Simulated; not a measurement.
Band offsets of GaN less AlN at a (001) junction, both in the zinc blende type (AlN and GaN held in this type, which need not be the stable form) on the lattice of AlN, plain interfaces, from a 12/4 superlattice relaxed at PBE. Every level ran on that geometry; hybrids on coarser meshes.

Levels used, each named beside its values: PBE (plane waves to 420 eV, PAW); r2SCAN (plane waves to 500 eV, PAW); HSE06 (plane waves to 420 eV, PAW). Geometries and values that name no level are of the first. Spin–orbit coupling is left out; PBE gaps are too small against experiment. Its k-point mesh 8×8×1, Fermi–Dirac width 0.01 eV. HSE06 ran on meshes of its own (6×6×5, 6×6×4); its edges and gaps are taken over the mesh and over extra points off it, mostly where PBE has its edges.

```csv
level,valence offset (eV),conduction offset (eV),alignment
PBE,+0.88,-0.80,type I
r2SCAN,+0.94,-0.94,type I
"HSE06 edges, PBE line-up",?,?,?
```

Problem. Fill in the missing entries.

Solution. 
- HSE06 edges, PBE line-up, valence offset (eV): +0.98
- HSE06 edges, PBE line-up, conduction offset (eV): -0.68
- HSE06 edges, PBE line-up, alignment: type I

Against the last row, PBE's valence offset differs by -0.10 eV and its conduction offset by -0.12 eV (PBE less that row).
